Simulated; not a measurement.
**Size of the site moment on Fe (μB)**

Cell A: FeCo (CsCl type, Pm-3m), 2 atoms in the cell, k-point mesh 16×16×16 on the run's own vectors. Conventional cell: a = b = c = 2.844 Å, α = β = γ = 90.00°.

Cell B: AlFe (CsCl type, Pm-3m), 2 atoms in the cell, k-point mesh 16×16×16 on the run's own vectors. Conventional cell: a = 2.876 Å, b = 2.876 Å, c = 2.876 Å, α = 90.00°, β = 90.00°, γ = 90.00°.

All numbers come from an electronic-structure code, plane waves with PAW, its PAW set soft_1, cutoff 420 eV, 500 eV for r2SCAN. The structures are at rest with PBE; other levels are single points on them. HSE06 runs on coarser k-point meshes. Some cells are metallic or hold partly filled levels, where a hybrid on a coarse mesh is less sure. Neutral cells; Fermi-Dirac smearing of at most 0.10 eV in the solids, energies taken to zero width. The lattices are those relaxed with PBE, so at other levels the solids can be strained, which adds to the spread. Spin states are those reached from the starting moments, not proven ground states. A dispersion term ran beside these levels; it doesn't touch the electrons. Spin density integrated in a sphere around each atom; mean over the atoms, with the range where they differ.

```tsv
system	PBE	r2SCAN	HSE06
A	2.79	3.09	3.34
B	0.72	0.88	(withheld)
```

Task: Fill in the missing entries.

Result: 
- B, HSE06: 1.15
